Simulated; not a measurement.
```
CELL_PARAMETERS angstrom
      3.12611     0.00000     0.00000
     -1.56306     2.70729     0.00000
      0.00000     0.00000    37.76098
ATOMIC_POSITIONS crystal
  Al 0.00000 0.00000 0.99955
  N  0.00000 0.00000 0.05014
  Al 0.66667 0.33333 0.06610
  N  0.66667 0.33333 0.11701
  Al 0.33333 0.66667 0.13326
  N  0.33333 0.66667 0.18384
  Al 0.66667 0.33333 0.19978
  N  0.66667 0.33333 0.25038
  Al 0.33333 0.66667 0.26633
  N  0.33333 0.66667 0.31692
  Al 0.66667 0.33333 0.33288
  N  0.66667 0.33333 0.38348
  Al 0.33333 0.66667 0.39943
  N  0.33333 0.66667 0.45035
  Al 0.00000 0.00000 0.46660
  N  0.00000 0.00000 0.51718
  Al 0.33333 0.66667 0.53312
  N  0.33333 0.66667 0.58371
  Al 0.00000 0.00000 0.59967
  N  0.00000 0.00000 0.65026
  Al 0.33333 0.66667 0.66621
  N  0.33333 0.66667 0.71681
  Al 0.00000 0.00000 0.73277
  N  0.00000 0.00000 0.78368
  Al 0.66667 0.33333 0.79993
  N  0.66667 0.33333 0.85051
  Al 0.00000 0.00000 0.86645
  N  0.00000 0.00000 0.91705
  Al 0.66667 0.33333 0.93300
  N  0.66667 0.33333 0.98359
```

Computed with PBE (plane waves to 420 eV, PAW). Spin–orbit coupling is left out; PBE gaps are too small against experiment. Its k-point mesh 9×9×1, Fermi–Dirac width 0.01 eV.

Q: Which polytype is this, and how does it compare with the cubic form?

A: AlN 15R (hchhh), stacking ACBCBCBABABACAC, hexagonality 80 %, space group R3m (a stacking that need not occur in nature); -16.7 meV/atom against 3C, layer spacing over a = 0.8053 (ideal 0.8165).
